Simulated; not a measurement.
## How far PBE and PBEsol part for Ag2O, Ag → Cd

Start from Ag$_{2}$O (space group Pn-3m, No. 224; a = 4.812 Å).

(Cell as relaxed with PBE.)

Levels (PAW): PBE (420 eV, scalar-relativistic without spin-orbit coupling); PBEsol (420 eV, no SOC).

Each level relaxes its own structure.

```json
[
 {"base": "volume per atom", "PBE": "18.58 Å³", "PBEsol": "17.38 Å³"},
 {"base": "lattice parameter a", "PBE": "4.812 Å", "PBEsol": "4.707 Å"},
 {"base": "band gap", "PBE": "zero", "PBEsol": "zero"}
]
```

Perturbation: full substitution Ag → Cd; the structure is relaxed again.

```csv
quantity,PBE,PBEsol
band gap,zero,?
shortest interatomic distance,2.204 Å,?
```

Question: What does PBEsol give?

Answer: 
- band gap, PBEsol: zero
- shortest interatomic distance, PBEsol: 2.160 Å

PBE's shortest interatomic distance lies 0.044 Å above PBEsol's (2.0 %); the two agree on the band gap. Neither level is exact; PBEsol is the comparison here, not a measurement.

Whether these cells are dynamically stable was not tested. As relaxed here, Cd2O is a hypothetical phase, not in the database extracts checked. No Hubbard U is applied, and correlation can decide whether such a compound is a metal. The final runs are not spin-polarised. The zero or small gap of Ag2O can change with the level of theory.
